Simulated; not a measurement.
Consider TiS$_{2}$ in the CdI2 type structure (space group P-3m1, No. 164; a = 3.297 Å, c = 5.337 Å; layered, stacked along the Cartesian z axis; relaxed with 0.1 eV smearing). Axes: x lies along a and z along c of the hexagonal cell.

Calculations: PBEsol-D3(BJ) (PAW; 420 eV plane waves; no spin-orbit coupling).

Strains are applied to the cell and any free atomic positions relax.

One change was made to it. Results:

| quantity | base | after |
|---|---|---|
| energy relative to the base (free energy F) | 0 meV/atom | +0.5 meV/atom |
| largest internal atomic displacement | – | 0.012 Å |

What was done to the base?
A) uniaxial strain ε_zz = +3.84 %
B) uniaxial strain ε_zz = +1.07 %
C) isotropic strain +1.90 %

B, uniaxial strain ε_zz = +1.07 %. For comparison, the energy relative to the base in the other runs: uniaxial strain ε_zz = +3.84 % gives +6.0 meV/atom; isotropic strain +1.90 % gives +9.6 meV/atom.

Stability against distortions was not tested. The final runs are not spin-polarised.
